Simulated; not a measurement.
Defect migration in 2H silicon carbide: N-vacancy pair (N on one host C site, one C site vacant), charge state +1. The step: a nearby C atom hops onto the vacant site (N-vacancy distance between ideal sites 3.09 → 5.36 Å); the atom moves 3.06 Å along (0.98, 1.00, -0.01) of the unit cell; the moving atom starts with neighbours Si at 1.88, Si at 1.92, Si at 1.94, Si at 1.96 Å and ends with Si at 1.88, 2 Si at 1.91, Si at 1.92 Å. A PBE band (plane-wave PAW, the Γ point alone, 72 host sites, 132 SCF runs with any check of the saddle's order, static, no finite-size correction) gives a forward barrier of 2.85 eV. The saddle point's order was not checked. The host's phase is taken as given; its stability against other phases was not computed. The charge state is imposed; whether it is stable for some Fermi level was not computed. Forms of the defect that were not tried may lie lower. The order of the sites in energy changes with the mesh.

Single points at the band's start and saddle point can refine it. Rough cost of one point, in units of the band's mean SCF on the same machine:

```json
[
 {"Level": "PBE, a 2×2×2 k-point mesh shifted by half a step along c", "Cost of one point": "about 7"},
 {"Level": "r2SCAN at 500 eV, the Γ point alone", "Cost of one point": "about 4"}
]
```

### Question
Which of these move the barrier by more than 0.1 eV, and how far does each move it?

### Answer
PBE, a 2×2×2 k-point mesh shifted by half a step along c: +0.62 eV; r2SCAN at 500 eV, the Γ point alone: +0.36 eV. Each functional is compared with PBE at the same k-points.

The program is a code for electronic structure.
